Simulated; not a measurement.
Take InAs in the zinc blende structure (space group F-43m, No. 216; a = 6.187 Å) as the base. Axes: x, y, z lie along the cube axes.

Calculations: unnamed code, PBE, PAW, cutoff 420 eV, spin-orbit coupling left out, earlier PAW set.

For the base:

- Volume per atom: 29.60 Å³
- Band gap: zero

The change: uniaxial stress, 5 GPa tension along x, with the cell and atoms free to relax against it.

What happens to the volume per atom, energy relative to the base and band gap?

The volume per atom increases by 1.026 Å³ (29.60 Å³ → 30.62 Å³); the energy increases by 42 meV/atom; the band gap stays zero.

The mesh was chosen for an insulator and is coarse for the gapless case. Load acts through the strain it causes; cell and atoms are relaxed under it. Beyond what the load breaks, stability against distortions was not tested. The final runs are not spin-polarised. A zero or small gap of InAs can be the functional's error rather than a property of the material.
